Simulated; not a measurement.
Worked example: self-consistent single point of CrO2 (P4_2/mnm, 6 atoms in the cell) in the unnamed code.

Method of the run: LDA (PW92), PAW files made with PBE (plane waves; the unnamed code).

```
CELL_PARAMETERS angstrom
      4.34305     0.00000     0.00000
      0.00000     4.34305     0.00000
      0.00000     0.00000     2.87018
ATOMIC_POSITIONS crystal
  Cr 0.00000 0.00000 0.50000
  Cr 0.50000 0.50000 0.00000
  O  0.19726 0.19726 0.00000
  O  0.80274 0.80274 0.00000
  O  0.30274 0.69726 0.50000
  O  0.69726 0.30274 0.50000
```
Moments meant for the start (each program seeds them in its own way; μB, in the order of the atoms Cr Cr O O O O): 3.0 3.0 0.0 0.0 0.0 0.0.

Reference input (self-consistent single point, DFT, PBE, plane waves, PAW files): basis.ecutwfc = 420 eV; kpoints.mp_grid.grid = 5 5 7; hamiltonian.xc = pbe; hamiltonian.pseudopotentials = {kind: paw} (the program's default PAW files); magnetization.spin_polarized = true; scf.occupations.method = fermi_dirac; scf.occupations.width = 0.136 eV. This run's input differs from it in these lines:

Unnamed-code input:
```diff
@@ -18,3 +18,3 @@
 hamiltonian:
-  xc: pbe
+  xc: lda
   pseudopotentials:
```

Log, with long lists cut:

```
SCF iter   1: F=—  HF=-8870.143822 eV  |F-HF|=—  |Δ(HF+E_count)|=         —  Δρ=6.88e-2 (↑6.88e-2 ↓3.73e-2)  dr2=2.61e0  dr2_m=7.79e-1  M=3.937 μB ∫|m|=4.087 μB  β_m=0.30  ethr=3.10e-3  ⟨swp⟩=5.0  Hψ=5458  notcnv=0
Mixer restart at iter 1: flushing history
all-band conjugate gradients solve this SCF's bands
preconditioner: auto → Kerker (q_TF=auto, 2.710 Å⁻¹)
spin=Collinear: Kerker preconditioning applied to the charge; magnetization (m = ρ↑ − ρ↓) channel mixes plain (no charge-response kernel on spin).
   [... lines left out ...]
SCF iter  10: F=—  HF=-8868.837883 eV  |F-HF|=—  |Δ(HF+E_count)|=   1.25e-9  Δρ=1.10e-6 (↑1.10e-6 ↓1.09e-6)  dr2=1.92e-9  dr2_m=6.04e-11  M=3.939 μB ∫|m|=4.199 μB  β_m=1.00  ethr=2.95e-10  ⟨swp⟩=2.1  Hψ=2490  notcnv=0  defer=8
SCF iter  11: F=-8868.837883 eV  HF=-8868.837883 eV  |F-HF|=5.64e-11  |Δ(HF+E_count)|=  1.04e-10  Δρ=2.71e-7 (↑2.45e-7 ↓2.71e-7)  dr2=1.08e-10  dr2_m=1.44e-12  M=3.939 μB ∫|m|=4.199 μB  ethr=3.70e-12  ⟨swp⟩=1.8  Hψ=4867  notcnv=0
SCF 1 converged in 11 iterations: F = -8868.837883 eV  dr2 = 1.08e-10
Magnetization: 3.9390 μB (27.9695 up, 24.0305 down)
Absolute magnetization: 4.1986 μB (∫|ρ↑−ρ↓|, with the PAW one-centre terms)
Spin contamination: 0.0646 ħ² per cell (⟨S²⟩ above its minimum at these occupations)
Per-site moments (μB) at R_I (Å): [(1.6139298797617863, 0.7670148751973506), (1.6139298797617865, 0.7670148751973506), (-0.022725341870894696, 0.7670148751973506), (-0.022725341870894655, 0.7670148751973506), (-0.022725341870894446, [...]
Free energy (F): -8868.837883 eV
Internal energy: -8868.698790 eV  (E = F + TS)
E sigma→0 (E₀):  -8868.768336 eV
Entropy (-TS):   -0.139092 eV (-23.182 meV/atom)
Fermi energy:    11.511015 eV
--- Forces (eV/Å), atoms counted from 1 ---
  atom   1  Cr     0.00000000    -0.00000000    -0.00000000
   [... lines left out ...]
  atom   6  O     -0.04273019     0.04273019     0.00000000
--- Stress (GPa, compression-positive) ---
        0.465061       0.000000       0.000000
        0.000000       0.465061       0.000000
        0.000000       0.000000      -2.814457
  P = ⅓ Tr σ = -0.6281 GPa (-6.281 kbar)
  The stress holds the Pulay correction. Without it, at fixed plane waves, as pw.x and ABINIT print it: P = -1.4376 GPa
```

The run converged in 11 iterations. Against the reference run the pressure goes from 17.52 to -0.63 GPa, the largest force goes from 0.078 to 0.060 eV/Å and the size of the net moment hardly changes (0.67 to 0.66 μB/atom).

The starting cell comes from a database of computed structures (which also holds hypothetical and non-ambient phases and stackings), without a prior relaxation at this level. Its lattice was rescaled by a random factor within 2.5 % of one. The magnetic order is the one reached from the typed start; others were not searched systematically. The unnamed code's pressure includes its estimate of the finite-basis (Pulay) stress. Without the estimate this run gives -1.44 GPa.
